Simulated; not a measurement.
Pt on the 1x1 (111) surface of fcc Pt, one in a 2x2 cell, energies for each (27.3 Å²). Energies are against an atom of fcc Pt, without zero-point or thermal terms; each row is named by its start.

Level of theory: PBE (plane waves to 420 eV, PAW).

Model: 17-atom slab, 6.9 Å thick at the start under the adsorbate (thin: gaps and levels are the slab's own), 6x6x1 mesh, Fermi-Dirac 0.1 eV, dipole correction, 8 atoms held, the rest relaxed; each run with such symmetry as its start has; spin-polarised, no spin-orbit, no U, no dispersion correction.

A negative adsorption energy means that the adsorbate is more stable on the surface than in its reference. Starts that drift may end in the same place. Heights count from the host atoms within 0.3 Å of the top one.

```tsv
starting site	E_ads (eV)	height (Å)	nearest host atom (Å)	bonded to	Δ work function (eV)	lateral drift (Å)	moment (μB)
top Pt	2.74	2.25	Pt 2.42	Pt	-0.84	0.0	0.0
hollow Pt-Pt-Pt over Pt at depth 2.3 Å	___	2.01	Pt 2.59	3 Pt	-1.13	0.0	0.0
hollow Pt-Pt-Pt over Pt at depth 4.6 Å	1.26	1.98	Pt 2.58	3 Pt	-1.16	0.0	0.0
bridge Pt-Pt (span 2.8 Å)	1.26	1.98	Pt 2.58	3 Pt	-1.16	0.8	0.0
```

Problem. What belongs in the gaps?

Solution. 
- hollow Pt-Pt-Pt over Pt at depth 2.3 Å, E_ads (eV): 1.43
